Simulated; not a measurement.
Start of a relaxation of (SrHfO3)3/(LaScO3)6 cubic perovskite (001) superlattice on LaScO3 (SrHfO3 and LaScO3 held in this type, which need not be the stable form; untilted, as the cell's symmetry holds it, where a distortion can lie lower):

```yaml
crystal:
  lattice:
    - [4.07074, 0.00000, 0.00000]
    - [0.00000, 4.07074, 0.00000]
    - [0.00000, 0.00000, 36.94197]
  atoms:
    - { symbol: Sr, position: [0.00000, 0.00000, 0.00000] }
    - { symbol: O, position: [0.50000, 0.50000, 0.00000] }
    - { symbol: Hf, position: [0.50000, 0.50000, 0.05647] }
    - { symbol: O, position: [0.50000, 0.00000, 0.05647] }
    - { symbol: O, position: [0.00000, 0.50000, 0.05647] }
    - { symbol: Sr, position: [0.00000, 0.00000, 0.11295] }
    - { symbol: O, position: [0.50000, 0.50000, 0.11295] }
    - { symbol: Hf, position: [0.50000, 0.50000, 0.16942] }
    - { symbol: O, position: [0.50000, 0.00000, 0.16942] }
    - { symbol: O, position: [0.00000, 0.50000, 0.16942] }
    - { symbol: Sr, position: [0.00000, 0.00000, 0.22590] }
    - { symbol: O, position: [0.50000, 0.50000, 0.22590] }
    - { symbol: Hf, position: [0.50000, 0.50000, 0.28237] }
    - { symbol: O, position: [0.50000, 0.00000, 0.28237] }
    - { symbol: O, position: [0.00000, 0.50000, 0.28237] }
    - { symbol: La, position: [0.00000, 0.00000, 0.33815] }
    - { symbol: O, position: [0.50000, 0.50000, 0.33815] }
    - { symbol: Sc, position: [0.50000, 0.50000, 0.39325] }
    - { symbol: O, position: [0.50000, 0.00000, 0.39325] }
    - { symbol: O, position: [0.00000, 0.50000, 0.39325] }
    - { symbol: La, position: [0.00000, 0.00000, 0.44835] }
    - { symbol: O, position: [0.50000, 0.50000, 0.44835] }
    - { symbol: Sc, position: [0.50000, 0.50000, 0.50344] }
    - { symbol: O, position: [0.50000, 0.00000, 0.50344] }
    - { symbol: O, position: [0.00000, 0.50000, 0.50344] }
    - { symbol: La, position: [0.00000, 0.00000, 0.55854] }
    - { symbol: O, position: [0.50000, 0.50000, 0.55854] }
    - { symbol: Sc, position: [0.50000, 0.50000, 0.61364] }
    - { symbol: O, position: [0.50000, 0.00000, 0.61364] }
    - { symbol: O, position: [0.00000, 0.50000, 0.61364] }
    - { symbol: La, position: [0.00000, 0.00000, 0.66873] }
    - { symbol: O, position: [0.50000, 0.50000, 0.66873] }
    - { symbol: Sc, position: [0.50000, 0.50000, 0.72383] }
    - { symbol: O, position: [0.50000, 0.00000, 0.72383] }
    - { symbol: O, position: [0.00000, 0.50000, 0.72383] }
    - { symbol: La, position: [0.00000, 0.00000, 0.77893] }
    - { symbol: O, position: [0.50000, 0.50000, 0.77893] }
    - { symbol: Sc, position: [0.50000, 0.50000, 0.83402] }
    - { symbol: O, position: [0.50000, 0.00000, 0.83402] }
    - { symbol: O, position: [0.00000, 0.50000, 0.83402] }
    - { symbol: La, position: [0.00000, 0.00000, 0.88912] }
    - { symbol: O, position: [0.50000, 0.50000, 0.88912] }
    - { symbol: Sc, position: [0.50000, 0.50000, 0.94421] }
    - { symbol: O, position: [0.50000, 0.00000, 0.94421] }
    - { symbol: O, position: [0.00000, 0.50000, 0.94421] }
```

The numbers are results of PBE (plane waves to 420 eV, PAW), not measurements. No spin–orbit coupling. Its k-point mesh 9×9×1, Fermi–Dirac width 0.05 eV.

Held fixed: cell quantities a, b, angles; free forces relaxed under 0.02 eV/Å.

Q: What does it relax into, and how much energy is released?

A: The energy falls by 3.547 eV, and the end has space group P4mm, which the start had and the run cannot lower.

```yaml
crystal:
  lattice:
    - [4.07074, 0.00000, 0.00000]
    - [0.00000, 4.07074, 0.00000]
    - [0.00000, 0.00000, 38.95936]
  atoms:
    - { symbol: Sr, position: [0.00000, 0.00000, 0.01270] }
    - { symbol: O, position: [0.50000, 0.50000, 0.00385] }
    - { symbol: Hf, position: [0.50000, 0.50000, 0.06138] }
    - { symbol: O, position: [0.50000, 0.00000, 0.05606] }
    - { symbol: O, position: [0.00000, 0.50000, 0.05606] }
    - { symbol: Sr, position: [0.00000, 0.00000, 0.12068] }
    - { symbol: O, position: [0.50000, 0.50000, 0.11320] }
    - { symbol: Hf, position: [0.50000, 0.50000, 0.17066] }
    - { symbol: O, position: [0.50000, 0.00000, 0.16496] }
    - { symbol: O, position: [0.00000, 0.50000, 0.16496] }
    - { symbol: Sr, position: [0.00000, 0.00000, 0.22985] }
    - { symbol: O, position: [0.50000, 0.50000, 0.22239] }
    - { symbol: Hf, position: [0.50000, 0.50000, 0.27989] }
    - { symbol: O, position: [0.50000, 0.00000, 0.27425] }
    - { symbol: O, position: [0.00000, 0.50000, 0.27425] }
    - { symbol: La, position: [0.00000, 0.00000, 0.34495] }
    - { symbol: O, position: [0.50000, 0.50000, 0.33143] }
    - { symbol: Sc, position: [0.50000, 0.50000, 0.39181] }
    - { symbol: O, position: [0.50000, 0.00000, 0.38109] }
    - { symbol: O, position: [0.00000, 0.50000, 0.38109] }
    - { symbol: La, position: [0.00000, 0.00000, 0.45774] }
    - { symbol: O, position: [0.50000, 0.50000, 0.44275] }
    - { symbol: Sc, position: [0.50000, 0.50000, 0.50396] }
    - { symbol: O, position: [0.50000, 0.00000, 0.49356] }
    - { symbol: O, position: [0.00000, 0.50000, 0.49356] }
    - { symbol: La, position: [0.00000, 0.00000, 0.56994] }
    - { symbol: O, position: [0.50000, 0.50000, 0.55491] }
    - { symbol: Sc, position: [0.50000, 0.50000, 0.61616] }
    - { symbol: O, position: [0.50000, 0.00000, 0.60577] }
    - { symbol: O, position: [0.00000, 0.50000, 0.60577] }
    - { symbol: La, position: [0.00000, 0.00000, 0.68216] }
    - { symbol: O, position: [0.50000, 0.50000, 0.66712] }
    - { symbol: Sc, position: [0.50000, 0.50000, 0.72838] }
    - { symbol: O, position: [0.50000, 0.00000, 0.71799] }
    - { symbol: O, position: [0.00000, 0.50000, 0.71799] }
    - { symbol: La, position: [0.00000, 0.00000, 0.79436] }
    - { symbol: O, position: [0.50000, 0.50000, 0.77934] }
    - { symbol: Sc, position: [0.50000, 0.50000, 0.84059] }
    - { symbol: O, position: [0.50000, 0.00000, 0.83018] }
    - { symbol: O, position: [0.00000, 0.50000, 0.83018] }
    - { symbol: La, position: [0.00000, 0.00000, 0.90639] }
    - { symbol: O, position: [0.50000, 0.50000, 0.89153] }
    - { symbol: Sc, position: [0.50000, 0.50000, 0.95287] }
    - { symbol: O, position: [0.50000, 0.00000, 0.94230] }
    - { symbol: O, position: [0.00000, 0.50000, 0.94230] }
```
